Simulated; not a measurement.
This concerns the energy change on adding K to slab B from K (bcc). Reaction: cell B + K (bcc) → cell A. The sign is products less reactants.

Cell A: a layer of C (graphite, P6₃/mmc), 10 atoms, hexagonal cell of 4.93 Å (21.0 Å²), symmetry P6/mmm within 0.02 Å, 5.7 Å thick under 15 Å of vacuum, in-plane vectors held at the crystal's; planes from bottom to top: K | C8 | K; added, foreign or displaced atoms, above the top plane and below the bottom plane: two times K bound to 6 C at 3.19 Å; against B it holds K more, on a cell with eight atoms a plane; spin state with PBE: run without spin, k-point mesh 11×11×1.
```xyz
10
Lattice="4.9299 0.0000 0.0000 -2.4650 4.2694 0.0000 0.0000 0.0000 20.5902" Properties=species:S:1:pos:R:3 pbc="T T T"
C      0.0000     1.4243    10.2951
C      1.2335     0.7122    10.2951
C     -1.2315     3.5573    10.2951
C      0.0000     2.8463    10.2951
C      2.4650     1.4231    10.2951
C      3.6964     0.7122    10.2951
C      1.2315     3.5573    10.2951
C      2.4650     2.8451    10.2951
K      0.0000     0.0000    13.1446
K      0.0000     0.0000     7.4456
```

Cell B: a layer of C (graphite, P6₃/mmc), 9 atoms, hexagonal cell of 4.93 Å (21.0 Å²), symmetry P6mm within 0.02 Å, 2.9 Å thick under 15 Å of vacuum, in-plane vectors held at the crystal's; planes from bottom to top: C8 | K, its two faces unlike (dipole correction applied); added, foreign or displaced atoms, above the top plane: K bound to 6 C at 3.27 Å; spin state with PBE: run without spin, k-point mesh 11×11×1.
```
KC8
1.0
    4.92992     0.00000     0.00000
   -2.46496     4.26944     0.00000
    0.00000     0.00000    18.29509
C K
8 1
Direct
  0.16674   0.33348   0.43324
  0.33348   0.16674   0.43324
  0.16674   0.83326   0.43324
  0.33333   0.66667   0.43360
  0.66667   0.33333   0.43360
  0.83326   0.16674   0.43324
  0.66652   0.83326   0.43324
  0.83326   0.66652   0.43324
  0.00000   0.00000   0.59428
```

Reference: K (bcc, Im-3m), 1 atom in the cell, k-point mesh 16×16×16 on the run's own vectors. Conventional cell: a = b = c = 5.174 Å, α = β = γ = 90.00°.

Computed with an electronic-structure code (plane waves, PAW), its PAW set soft_1, cutoff 420 eV, 500 eV for r2SCAN. The structures are at rest with PBE+D3(BJ), within the held lattices; other levels are single points on them. Neutral cells; Fermi-Dirac smearing of at most 0.10 eV in the solids, energies taken to zero width. The lattices are those relaxed with PBE+D3(BJ), so at other levels the solids can be strained, which adds to the spread. A dispersion term (D3(BJ), or D4 for r2SCAN) was computed beside these levels and is taken off wherever the name lacks it. Nuclei at rest; no vibrational terms. Cells are local rest points, mostly with their start's symmetry. Values are for these cell sizes. Cell A has symmetry P6/mmm within 0.02 Å and got no random move, so less symmetric positions, which may lie lower, weren't tried. Cell B has symmetry P6mm within 0.02 Å and got no random move, so less symmetric positions, which may lie lower, weren't tried.

Task: What is the computed value (PBE+D3(BJ))?

Result: -0.03 eV, for cell B + K (bcc) → cell A.

Task: What do the other levels give, and how wide is the spread?

Result: 
```csv
Method,value (eV),less PBE+D3(BJ)
PBE,0.08,0.11
r2SCAN,-0.07,-0.04
r2SCAN+D4,-0.12,-0.09
```

The levels shown span 0.20 eV, from r2SCAN+D4 (-0.12) to PBE (0.08). They disagree on the sign.

The program is a code for electronic structure.
